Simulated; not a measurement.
This concerns the energy change from cell B to cell A (1 F replaced by N). Reaction: cell B + 1/2 N2 (gas) → cell A + 1/2 F2 (gas). The sign is products less reactants.

Cell A: a cell of composition Al48NO71, 3.86 g/cm³, strained in plane, with a, b and their angle held at those of Al2O3 (corundum, R-3c); spin state with PBE: net moment 1.0 μB a cell, k-point mesh 3×3×2.
```
CELL_PARAMETERS angstrom
      9.61748     0.00000     0.01271
     -4.80874     8.32899     0.00000
      0.01734     0.01001    13.13643
ATOMIC_POSITIONS crystal
  Al 0.99990 0.00033 0.14772
  Al 0.33303 0.16660 0.18539
  Al 0.16720 0.33372 0.01854
  Al 0.16522 0.33339 0.31327
  Al 0.33342 0.16616 0.48141
  Al 0.16446 0.32889 0.51616
  Al 0.99912 0.99919 0.35183
  Al 0.99952 0.99961 0.64795
  Al 0.16799 0.33386 0.81412
  Al 0.00127 0.00048 0.85218
  Al 0.33325 0.16608 0.68526
  Al 0.33364 0.16691 0.98128
  O  0.34633 0.99973 0.24979
  O  0.48640 0.16676 0.08336
  O  0.99865 0.34632 0.24886
  O  0.33333 0.31988 0.08333
  O  0.15222 0.15287 0.24947
  O  0.18027 0.01369 0.08330
  O  0.17921 0.16370 0.58271
  O  0.31833 0.33096 0.41521
  O  0.33333 0.01343 0.58333
  O  0.16341 0.48516 0.41395
  O  0.48746 0.31783 0.58395
  O  0.01196 0.17894 0.41595
  O  0.01463 0.33433 0.91579
  O  0.15363 0.99981 0.75023
  O  0.16716 0.18058 0.91676
  O  0.00115 0.15362 0.74973
  O  0.32025 0.48680 0.91695
  O  0.34833 0.34596 0.75145
  Al 0.99964 0.49987 0.14741
  Al 0.33282 0.66655 0.18540
  Al 0.16703 0.83372 0.01880
  Al 0.16575 0.83286 0.31429
  Al 0.32587 0.66485 0.48167
  Al 0.16562 0.83469 0.51849
  Al 0.99810 0.49961 0.35125
  Al 0.00191 0.50081 0.64699
  Al 0.16763 0.83362 0.81464
  Al 0.00017 0.50061 0.85190
  Al 0.34080 0.67232 0.68500
  Al 0.33385 0.66707 0.98127
  O  0.34641 0.49988 0.24972
  O  0.48645 0.66680 0.08362
  O  0.99935 0.84683 0.25003
  O  0.33333 0.81985 0.08333
  O  0.15206 0.65307 0.24924
  O  0.18022 0.51369 0.08305
  O  0.17883 0.66935 0.58276
  O  0.31820 0.83320 0.41624
  N  0.33333 0.50987 0.58333
  O  0.16583 0.98619 0.41650
  O  0.48783 0.82385 0.58390
  O  0.01210 0.68004 0.41609
  O  0.01437 0.83359 0.91688
  O  0.15754 0.50095 0.74697
  O  0.16744 0.68015 0.91617
  O  0.00131 0.65318 0.75020
  O  0.32034 0.98673 0.91687
  O  0.34846 0.84833 0.75043
  Al 0.49964 0.00003 0.14787
  Al 0.83259 0.16633 0.18501
  Al 0.66676 0.33376 0.01895
  Al 0.66540 0.33254 0.31449
  Al 0.83190 0.16570 0.48105
  Al 0.66715 0.33342 0.51871
  Al 0.49904 0.99933 0.35203
  Al 0.50105 0.00240 0.64817
  Al 0.66755 0.33341 0.81484
  Al 0.50092 0.00044 0.85238
  Al 0.83447 0.16720 0.68534
  Al 0.83395 0.16732 0.98094
  O  0.84638 0.99991 0.24980
  O  0.98638 0.16692 0.08283
  O  0.49951 0.34675 0.24990
  O  0.83324 0.31991 0.08286
  O  0.65229 0.15255 0.24978
  O  0.68026 0.01374 0.08346
  O  0.68114 0.16743 0.58329
  O  0.81850 0.33251 0.41624
  O  0.83294 0.01319 0.58330
  O  0.66552 0.48580 0.41694
  O  0.98608 0.31930 0.58250
  O  0.51304 0.17951 0.41644
  O  0.51444 0.33398 0.91719
  O  0.65456 0.00127 0.75058
  O  0.66732 0.18081 0.91664
  O  0.50084 0.15369 0.75017
  O  0.82029 0.48687 0.91687
  O  0.84892 0.34793 0.75004
  Al 0.49947 0.49985 0.14812
  Al 0.83272 0.66670 0.18573
  Al 0.66703 0.83356 0.01926
  Al 0.66649 0.83377 0.31477
  Al 0.83220 0.66607 0.48132
  Al 0.66476 0.83223 0.51968
  Al 0.49867 0.49920 0.35255
  Al 0.50221 0.49776 0.65050
  Al 0.66857 0.83485 0.81542
  Al 0.50145 0.50151 0.85339
  Al 0.83476 0.66713 0.68561
  Al 0.83408 0.66707 0.98166
  O  0.84583 0.49961 0.24983
  O  0.98641 0.66682 0.08321
  O  0.49923 0.84604 0.25050
  O  0.83343 0.82000 0.08381
  O  0.65204 0.65304 0.25088
  O  0.68029 0.51388 0.08383
  O  0.68059 0.66655 0.58416
  O  0.81775 0.83234 0.41663
  O  0.83373 0.51358 0.58337
  O  0.66536 0.98520 0.41647
  O  0.98552 0.81962 0.58338
  O  0.50912 0.67674 0.41970
  O  0.51460 0.83434 0.91742
  O  0.65471 0.50032 0.75072
  O  0.66802 0.68101 0.91780
  O  0.50325 0.65508 0.75271
  O  0.82084 0.98711 0.91684
  O  0.84816 0.84734 0.75043
```

Cell B: a cell of composition Al48O71F, 3.85 g/cm³, strained in plane, with a, b and their angle held at those of Al2O3 (corundum, R-3c); spin state with PBE: no moments, though the number of electrons is odd (the odd electron is shared equally between the two spins; a spin-polarised state may lie lower), k-point mesh 3×3×2.
```
CELL_PARAMETERS angstrom
      9.61749     0.00000     0.00867
     -4.80874     8.32899     0.00000
      0.01183     0.00683    13.17688
ATOMIC_POSITIONS crystal
  Al 0.99959 0.00018 0.14736
  Al 0.33328 0.16711 0.18506
  Al 0.16673 0.33392 0.01889
  Al 0.16626 0.33312 0.31120
  Al 0.33341 0.16577 0.48093
  Al 0.15499 0.31958 0.51211
  Al 0.99807 0.99804 0.35115
  Al 0.99938 0.99989 0.64848
  Al 0.16783 0.33360 0.81461
  Al 0.00038 0.00105 0.85250
  Al 0.33326 0.16570 0.68573
  Al 0.33339 0.16716 0.98160
  O  0.34658 0.00077 0.24941
  O  0.48657 0.16721 0.08334
  O  0.99940 0.34700 0.24968
  O  0.33333 0.32015 0.08333
  O  0.15220 0.15255 0.24938
  O  0.18009 0.01397 0.08332
  O  0.17933 0.16558 0.58273
  O  0.31717 0.33124 0.41659
  O  0.33333 0.01330 0.58333
  O  0.16693 0.48562 0.41764
  O  0.48734 0.31959 0.58393
  O  0.00904 0.17742 0.41498
  O  0.01435 0.33402 0.91632
  O  0.15327 0.00054 0.75023
  O  0.16730 0.18100 0.91654
  O  0.00068 0.15347 0.74986
  O  0.31998 0.48698 0.91693
  O  0.34950 0.34741 0.75008
  Al 0.99975 0.50038 0.14768
  Al 0.33314 0.66725 0.18513
  Al 0.16695 0.83399 0.01941
  Al 0.16592 0.83418 0.31371
  Al 0.33139 0.67451 0.47515
  Al 0.16531 0.83409 0.51877
  Al 0.99903 0.49967 0.35182
  Al 0.00111 0.49878 0.64731
  Al 0.16606 0.83498 0.81634
  Al 0.00090 0.50076 0.85245
  Al 0.33528 0.67645 0.69152
  Al 0.33353 0.66745 0.98154
  O  0.34669 0.50033 0.24974
  O  0.48650 0.66726 0.08329
  O  0.99911 0.84678 0.25001
  O  0.33333 0.82025 0.08333
  O  0.15291 0.65335 0.25039
  O  0.18017 0.51409 0.08337
  O  0.18378 0.66484 0.58265
  O  0.31914 0.83753 0.41514
  F  0.33333 0.49833 0.58333
  O  0.16508 0.98644 0.41663
  O  0.48289 0.81439 0.58402
  O  0.01374 0.68024 0.41713
  O  0.01382 0.83405 0.91684
  O  0.15665 0.50082 0.74834
  O  0.16729 0.68105 0.91659
  O  0.00303 0.65397 0.74990
  O  0.32008 0.98752 0.91726
  O  0.34753 0.85173 0.75153
  Al 0.49972 0.00038 0.14726
  Al 0.83277 0.16657 0.18502
  Al 0.66708 0.33392 0.01931
  Al 0.66628 0.33400 0.31417
  Al 0.82830 0.16373 0.48083
  Al 0.66728 0.33384 0.51818
  Al 0.50061 0.00226 0.35032
  Al 0.50136 0.00211 0.64789
  Al 0.66859 0.33330 0.81551
  Al 0.50074 0.00159 0.85296
  Al 0.83394 0.16637 0.68555
  Al 0.83396 0.16737 0.98119
  O  0.84599 0.99963 0.24975
  O  0.98627 0.16695 0.08314
  O  0.49937 0.34704 0.25012
  O  0.83338 0.32011 0.08332
  O  0.65285 0.15357 0.24983
  O  0.68019 0.01411 0.08317
  O  0.68024 0.16657 0.58283
  O  0.81893 0.33273 0.41647
  O  0.83223 0.01238 0.58325
  O  0.66599 0.48612 0.41680
  O  0.98671 0.31828 0.58259
  O  0.51340 0.18061 0.41644
  O  0.51447 0.33368 0.91728
  O  0.65293 0.99983 0.74954
  O  0.66755 0.18100 0.91666
  O  0.50158 0.15469 0.75003
  O  0.82068 0.48698 0.91691
  O  0.84878 0.34741 0.74976
  Al 0.49994 0.50052 0.14778
  Al 0.83270 0.66674 0.18547
  Al 0.66692 0.83396 0.01899
  Al 0.66576 0.83319 0.31422
  Al 0.83272 0.66576 0.48111
  Al 0.66556 0.83101 0.51935
  Al 0.49884 0.49910 0.35206
  Al 0.51168 0.49793 0.65456
  Al 0.66763 0.83398 0.81484
  Al 0.50040 0.50019 0.85547
  Al 0.83837 0.66877 0.68584
  Al 0.83389 0.66713 0.98165
  O  0.84670 0.50036 0.25009
  O  0.98647 0.66725 0.08349
  O  0.49938 0.84709 0.25008
  O  0.83329 0.82007 0.08335
  O  0.65231 0.65300 0.25035
  O  0.68039 0.51401 0.08353
  O  0.67996 0.66490 0.58408
  O  0.81788 0.83196 0.41691
  O  0.83444 0.51349 0.58342
  O  0.66364 0.98427 0.41676
  O  0.98643 0.81966 0.58384
  O  0.51002 0.67751 0.41833
  O  0.51376 0.83378 0.91628
  O  0.65762 0.50171 0.75169
  O  0.66727 0.68094 0.91699
  O  0.49974 0.65202 0.74903
  O  0.81997 0.98699 0.91657
  O  0.84774 0.84714 0.75019
```

Reference: an isolated F2 molecule (singlet) in a box of 11 × 11 × 13 Å.

Reference: an isolated N2 molecule (singlet) in a box of 11 × 11 × 13 Å.

All numbers come from an electronic-structure code, plane waves with PAW, the program's default PAW set, cutoff 420 eV, 500 eV for r2SCAN. The structures are at rest with PBE, within the held lattices; other levels are single points on them. Neutral cells; Fermi-Dirac smearing of at most 0.05 eV in the solids, energies taken to zero width. The lattices are those relaxed with PBE or held as stated, so at other levels the solids can be strained, which adds to the spread. Larger cells are relaxed from a start prepared with the learned potential CHGNet, on a coarser mesh till forces fall under 0.03 eV/Å, which some starts already meet. A dispersion term (D3(BJ), or D4 for r2SCAN) was computed beside these levels and is taken off wherever the name lacks it. Static lattices, no vibrational contributions. No structure search was made; lower ones may exist. Spin states are those reached from the starting moments, not proven ground states. No correction for cell size. Cell A has symmetry C2 and got no random move, so less symmetric positions, which may lie lower, weren't tried. Cell B has symmetry C2 and got no random move, so less symmetric positions, which may lie lower, weren't tried.

### Question
Predict the value from PBE.

### Answer
1.74 eV, for cell B + 1/2 N2 (gas) → cell A + 1/2 F2 (gas).

### Question
List the value at the remaining levels and say how far they part.

### Answer
```tsv
Level	value (eV)	less PBE
r2SCAN	1.13	-0.61
```

The levels span 0.61 eV, from r2SCAN (1.13) to PBE (1.74).
